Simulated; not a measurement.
Li on monolayer 1H MoS2, one in a 3x3 cell, energies for each (79.0 Å²). Energies are against an atom of bcc Li, without zero-point or thermal terms; each row is named by its start. The depth is that of the Mo atom under the top S layer; Li sits above the sheet.

Host crystal: monolayer 1H MoS2, with a band gap (PBE, scalar-relativistic without spin-orbit coupling).

Level of theory: PBE (plane waves to 420 eV, PAW, 2×2×1 k-points). The mesh is coarse for the electron that Li gives to the sheet's conduction band, so compare the sites with each other and don't read binding against bcc Li from the sign of a small energy.

Problem. Which site binds most strongly?
A. over Mo at depth 1.6 Å
B. top S
C. hollow S-S-S

Solution. A, over Mo at depth 1.6 Å. Adsorption energies: over Mo at depth 1.6 Å -0.14 eV; hollow S-S-S 0.01 eV; top S 0.67 eV.
